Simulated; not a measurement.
The program is run on SiC2N4 (Pn-3m, 14 atoms in the cell), and the run fails. The aim is a self-consistent single point with DFT, LDA (PW92), plane waves, default PAW files made with PBE.

Cell that was meant: a = 6.6844 Å, b = 6.6844 Å, c = 6.6844 Å, α = 90.00°, β = 90.00°, γ = 90.00°.

Part of the input:

```yaml
    - { symbol: C, position: [0.25000000, 0.25000000, 0.75000000] }
    - { symbol: C, position: [0.25000000, 0.75000000, 0.25000000] }
    - { symbol: C, position: [0.75000000, 0.75000000, 0.75000000] }
    - { symbol: N2+, position: [0.14554000, 0.85446000, 0.14554000] }
    - { symbol: N, position: [0.64554000, 0.64554000, 0.64554000] }
    - { symbol: N, position: [0.85446000, 0.14554000, 0.14554000] }
    - { symbol: N, position: [0.35446000, 0.35446000, 0.64554000] }
```

Log, with long lists cut:

```
Error: YAML parse error: error: line 13 column 17: `N2+` is not an element symbol (H … Og, case-exact)
  --> <input>:13:17
   |
11 |     - { symbol: C, position: [0.25000000, 0.75000000, 0.25000000] }
12 |     - { symbol: C, position: [0.75000000, 0.75000000, 0.75000000] }
13 |     - { symbol: N2+, position: [0.14554000, 0.85446000, 0.14554000] }
   |                 ^ `N2+` is not an element symbol (H … Og, case-exact)
14 |     - { symbol: N, position: [0.64554000, 0.64554000, 0.64554000] }
15 |     - { symbol: N, position: [0.85446000, 0.14554000, 0.14554000] }
   |
```

Question: From the messages shown, name the fault and mend the input.

Answer: The fault is a mistyped element symbol. The symbol names no element. To fix it, correct the symbol. The program stopped before any SCF iteration.

The sound input it was made from differs as follows (other fixes are possible):
```diff
-    - { symbol: N2+, position: [0.14554000, 0.85446000, 0.14554000] }
+    - { symbol: N, position: [0.14554000, 0.85446000, 0.14554000] }
```

With that input, the run converged in 7 iterations: free energy E − TS (on the zero of these files) -5182.1902 eV; top of the valence band (on the code's own zero) -1.10 eV; gap on the k-point mesh 4.17 eV; pressure -2.74 GPa; largest force (vector length) 0.311 eV/Å (DFT, LDA (PW92), plane waves, default PAW files made with PBE).

On the sound input: the starting cell comes from a database of computed structures (which also holds hypothetical and non-ambient phases and stackings), without a prior relaxation at this level. The program's pressure includes its estimate of the finite-basis (Pulay) stress.
